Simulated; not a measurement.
# AlP (F-43m): band-edge transport data

Consider the following.

```yaml
crystal:
  lattice:
    - [0.00000, 2.71994, 2.71994]
    - [2.71994, 0.00000, 2.71994]
    - [2.71994, 2.71994, 0.00000]
  atoms:
    - { symbol: Al, position: [0.00000, 0.00000, 0.00000] }
    - { symbol: P, position: [0.75000, 0.75000, 0.75000] }
```

These are r2SCAN with spin-orbit coupling, rigid bands (plane waves, PAW) values and carry that method's errors. Condition of this run: hydrostatic pressure 2 GPa (the target of the relaxation). Cell: cell and atoms relaxed with r2SCAN, then loaded as said.

| Property | Value |
|---|---|
| band gap | 1.87 eV |
| electron conductivity mass (300 K, dilute) | 0.33 mₑ |
| hole conductivity mass (300 K, dilute) | 0.68 mₑ |
| effective density of states N_c (300 K) | 1.7e19 cm⁻³ |
| effective density of states N_v (300 K) | 5.6e19 cm⁻³ |
| density-of-states mass, electrons | 0.78 mₑ |
| density-of-states mass, holes | 1.71 mₑ |
| Seebeck coefficient, n-type 1e19 cm⁻³, 300 K | -262 μV/K |
| best n-type power factor at 300 K for τ = 10 fs (best axis; densities from 1e16 to 1e21 cm⁻³ tried, whether or not they can be reached) | 7.8 μW/(cm·K²) at 1e20 cm⁻³ |
| Seebeck coefficient, p-type 1e19 cm⁻³, 300 K | 397 μV/K |
| best p-type power factor at 300 K for τ = 10 fs (best axis; densities from 1e16 to 1e21 cm⁻³ tried, whether or not they can be reached) | 22 μW/(cm·K²) at 3e20 cm⁻³ |

Rigid bands; masses and Seebeck coefficients take one relaxation time τ for all states and one kind of carrier; polarons and phonon drag are left out.
